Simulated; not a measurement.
**What uniaxial strain ε_yy = −2.69 % does to P**

Start from P in the black-P type structure (space group Cmce, No. 64; a = 3.350 Å, b = 9.898 Å, c = 3.827 Å; layered, stacked along the Cartesian y axis). Axes: x, y, z lie along a, b, c of the conventional cell.

Now apply this change: uniaxial strain ε_yy = −2.69 %, all other strain components held at zero, atoms relaxed at fixed cell.

Calculations: plane-wave PAW DFT at the PBEsol-D3(BJ) level (unnamed code 420 eV), no SOC. k-mesh 15×15×12 (Γ-centred); smearing 0.05 eV (Fermi–Dirac).

Volume per atom: 15.43 Å³ (base 15.86 Å³)
Space group: Cmce (No. 64) (base Cmce (No. 64))
Shortest interatomic distance: 4.209 bohr (base 4.222 bohr)
Energy relative to the base (free energy F): +4.2 meV/atom
Pressure (mean of the normal stresses, compression positive): 1.5 GPa (base 0.0 GPa)
Band gap: zero (base zero)
Largest internal atomic displacement: 0.021 Å
Stress (xx, yy, zz, yz, xz, xy; compression positive): (1.1, 3.2, 0.3, 0.0, 0.0, 0.0) GPa (rough)

Final structure:

```yaml
crystal:
  lattice:
    - [1.67496, -4.81596, 0.00000]
    - [1.67496, 4.81596, 0.00000]
    - [0.00000, 0.00000, 3.82668]
  atoms:
    - { symbol: P, position: [0.88661, 0.11339, 0.05689] }
    - { symbol: P, position: [0.11339, 0.88661, 0.94311] }
    - { symbol: P, position: [0.38661, 0.61339, 0.44311] }
    - { symbol: P, position: [0.61339, 0.38661, 0.55689] }
```

Without a gap, meshes like the base's 15×15×12 leave anisotropic stresses uncertain by several tenths of a GPa, and small strain energies with them. Stability against distortions was not tested. At this level the base relaxes to a metallic cell much denser than real black phosphorus, which is a semiconductor with a small gap; the values here belong to that compressed metallic state.
